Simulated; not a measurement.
We look at the energy of the planar defects of cell A: its excess over the perfect crystal divided by two times its cross-section, so a mean of the two. Reaction: 40 Mo (bcc) → cell A.

Cell A: a periodic cell of Mo (bcc, Im-3m) with two planar defects parallel to (210), both Σ5 (210)[001] symmetric tilt grain boundaries, composition Mo40, 22.3 Å² in cross-section and 28.8 Å long, its in-plane vectors held at the host's; spin state with PBE: run without spin, k-point mesh 11×5×2.
```
Mo
1.0
    3.16109     0.00000     0.00000
    0.00000     7.06840     0.00000
    0.00000     0.00000    28.81562
Mo
40
Direct
  0.00000   0.02812   0.02254
  0.00000   0.42823   0.07282
  0.50000   0.72825   0.04841
  0.50000   0.32494   0.00315
  0.00000   0.82583   0.12123
  0.00000   0.22524   0.17052
  0.50000   0.52261   0.14634
  0.50000   0.12292   0.09739
  0.00000   0.62571   0.21936
  0.00000   0.02523   0.26873
  0.50000   0.32429   0.24445
  0.50000   0.92477   0.19508
  0.00000   0.42739   0.31747
  0.00000   0.82708   0.36643
  0.50000   0.12417   0.34258
  0.50000   0.72476   0.29330
  0.00000   0.22175   0.41540
  0.00000   0.62506   0.46067
  0.50000   0.92188   0.44127
  0.50000   0.52177   0.39099
  0.00000   0.52812   0.94127
  0.00000   0.92823   0.89099
  0.50000   0.22825   0.91540
  0.50000   0.82494   0.96067
  0.00000   0.32583   0.84258
  0.00000   0.72524   0.79330
  0.50000   0.02261   0.81747
  0.50000   0.62292   0.86643
  0.00000   0.12571   0.74445
  0.00000   0.52523   0.69508
  0.50000   0.82429   0.71936
  0.50000   0.42477   0.76873
  0.00000   0.92739   0.64634
  0.00000   0.32708   0.59739
  0.50000   0.62417   0.62123
  0.50000   0.22476   0.67052
  0.00000   0.72175   0.54841
  0.00000   0.12506   0.50315
  0.50000   0.42188   0.52254
  0.50000   0.02177   0.57282
```

Reference: Mo (bcc, Im-3m), 1 atom in the cell, the relaxed perfect crystal repeated, atoms not moved again; spin state with PBE: run without spin, k-point mesh 11×5×50 on the run's own vectors.

Plane-wave PAW calculations with the program, its default PAW set, cutoff 420 eV, 500 eV for r2SCAN. The structures are at rest with PBE, within the held lattices; other levels are single points on them. Neutral cells; Fermi-Dirac smearing of at most 0.10 eV in the solids, energies taken to zero width. The lattices are those relaxed with PBE, so at other levels the solids can be strained, which adds to the spread. Larger cells are relaxed from a start prepared with the learned potential CHGNet, on a coarser mesh till forces fall under 0.03 eV/Å, which some starts already meet. A dispersion term (D3(BJ), or D4 for r2SCAN) was computed beside these levels and is taken off wherever the name lacks it. Static lattices, no vibrational contributions. No structure search was made; lower ones may exist. No correction for cell size. The meshes may leave some tens of mJ/m² unsettled. Cell A has symmetry Pnma within 0.02 Å and got no random move, so less symmetric positions, which may lie lower, weren't tried. Values are rounded to 10 mJ/m².

Question: Give the value at the level PBE.

Answer: 2090 mJ/m², for 40 Mo (bcc) → cell A.

Question: List the value at the remaining levels and say how far they part.

Answer: 
```
Functional  value (mJ/m²)  less PBE
----------  -------------  --------
r2SCAN               2290       200
```

The levels shown span 200 mJ/m², from PBE (2090) to r2SCAN (2290).
